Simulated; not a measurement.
CdTe under load (space group I-4m2), the program with r2SCAN with spin-orbit coupling, rigid bands. Condition of this run: biaxial stress xx = yy = -2 GPa (compression positive) (the target of the relaxation). Band gap 0.62 eV, N_c = 5.75e17 cm⁻³ and N_v = 4.92e18 cm⁻³ at 300 K, conductivity masses along z (a = (0.00, 3.48, 2.99) Å; b = (3.48, 0.00, 2.99) Å; c = (3.48, 3.48, 0.00) Å) of 0.0806 mₑ (electrons) and 0.176 mₑ (holes). Take k_BT = 0.02585 eV.

Question: What built-in voltage has an abrupt junction with N_A = 1e17 and N_D = 1e17 cm⁻³, all dopants ionised?

Answer: V_bi = E_g/e − (k_BT/e) ln(N_c N_v/(N_A N_D)) = 0.62 − 0.02585 × 5.65 = 0.47 V, for the computed gap.

Question: A film of it is 5 nm thick, with its normal along the direction named. Estimate the confinement energies in an infinite well.

Answer: ħ²π²/(2m t²) = 0.376 eV·nm²/(m/mₑ × t²) gives 187 meV for electrons and 85.5 meV for holes, so the gap would widen to about 0.89 eV. Finite barriers and nonparabolic bands lower this, and with several valleys or bands the heaviest mass along the normal sets the lowest level, not this average.

Question: Find the intrinsic carrier density and the intrinsic Fermi level.

Answer: n_i = √(N_c N_v) exp(−E_g/2k_BT) = 1.68e18 × exp(−11.99) = 1.0e13 cm⁻³. The level lies (k_BT/2) ln(N_v/N_c) = 28 meV from mid-gap (positive towards the conduction band). Each 0.1 eV added to the gap lowers n_i by a factor of 6.9.

Rigid bands with the computed gap; masses take one relaxation time for all states.
